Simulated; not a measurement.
The starting structures come from a database of crystals and need not be the phases stable at ambient conditions.

 Where the default PAW files enter, the runs use the earlier of the program's two default sets.

Crystal: Sr2MgH6 (P-3m1, not sure to be the ambient phase, 9 atoms a cell, 12.1 Å³ an atom); planes in its conventional cell.

Computed with r2SCAN (plane waves, PAW).

No gap correction and no spin-orbit coupling; mid-gap values are interpolated between computed energies. κ is the slowest decay found on a coarse mesh of in-plane wavevectors: 8 × 6 for (100), 8 × 4 for (110) and 6 × 6 for (001).

```
plane  area of the cell (Å²)  mid-gap κ (1/Å)  largest κ in the gap (1/Å)
-----  ---------------------  ---------------  --------------------------
(100)                   22.9             0.34                        0.35
(110)                   39.7              [?]                        0.34
(001)                   26.0              [?]                         [?]
```

Q: The slowest decay depends on the direction. Supply the withheld values.

A: 
- (110), mid-gap κ (1/Å): 0.33
- (001), mid-gap κ (1/Å): 0.23
- (001), largest κ in the gap (1/Å): 0.23

The slower decay along the normal of (001) is clear. The small difference between (100) and (110) isn't resolved on these coarse in-plane meshes.
